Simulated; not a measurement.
```xyz
10
Lattice="3.0651 0.0000 0.0000 -1.5326 2.6545 0.0000 0.0000 0.0000 30.7520" Properties=species:S:1:pos:R:3 pbc="T T T"
O      0.0000     1.7697     9.5372
Ga     1.5326     0.8848    10.2263
O      1.5326     0.8848    12.0303
Ga     0.0000     0.0000    13.3136
O      0.0000     1.7697    14.0539
O      1.5326     0.8848    16.6155
Ga     0.0000     1.7697    17.2772
O      0.0000     1.7697    19.0816
Ga     0.0000     0.0000    20.3668
O      1.5326     0.8848    21.1015
```

Levels used, each named beside its values: PBE+D3(BJ) (plane waves to 420 eV, PAW); PBE+D3(BJ) with spin-orbit coupling (plane waves to 420 eV, PAW). Geometries and values that name no level are of the first. Values not marked SOC have no spin–orbit coupling; PBE gaps are too small against experiment. Its k-point mesh 12×12×1, Fermi–Dirac width 0.01 eV. A dipole correction is on.

Problem. Name the layers and their stacking, and give its binding and gap.

Solution. 2 layers of Ga2O3-ML, started at antiparallel (one layer turned by 180° in the plane, not flipped, so that their out-of-plane dipoles point the same way), no shift (facing atoms over hollows or bridges; Ga2O3-ML a predicted or substrate-bound sheet, here free).
The step of the vacuum level across the stack (top less bottom) is +4.25 eV and the interaction energy of the frozen layers is -26.7 meV/Å². The interaction energy without the D3 term at this geometry is 0.0 meV/Å². The PBE gap over the mesh and listed points off it is closed and the PBE+SOC gap at the same geometry is closed or nearly so.
